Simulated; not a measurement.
Take Mg2Sn in the cubic Laves (MgCu2 type) structure (space group Fd-3m, No. 227; a = 8.238 Å) as the base. This is a hypothetical, metallic form: real Mg2Sn has the antifluorite structure and is a semiconductor. Axes: x, y, z lie along the cube axes.

Method: PBEsol, PAW, 420 eV (without spin-orbit coupling).

Strains are applied to the cell and any free atomic positions relax; under biaxial strain the out-of-plane vector relaxes too.

One change was made to it. Results:

| quantity | base | after |
|---|---|---|
| energy relative to the base (free energy F) | 0 meV/atom | +3.9 meV/atom |
| pressure (mean of the normal stresses, compression positive) | 0.0 GPa | -0.6 GPa |
| shortest interatomic distance | 2.913 Å | 2.895 Å |

Name the change that was made.
A) isotropic strain −0.48 %
B) biaxial strain +3.34 %, plane normal [001], relaxed out of plane
C) isotropic strain +5.99 %
D) uniaxial strain ε_yy = −4.26 %

B, biaxial strain +3.34 %, plane normal [001], relaxed out of plane. For comparison, the energy relative to the base in the other runs: uniaxial strain ε_yy = −4.26 % gives +7.0 meV/atom; isotropic strain +5.99 % gives +81 meV/atom; isotropic strain −0.48 % gives +0.6 meV/atom.

Without a gap, meshes like the base's 10×10×10 leave anisotropic stresses uncertain by several tenths of a GPa, and small strain energies with them. Whether these cells are dynamically stable was not tested.
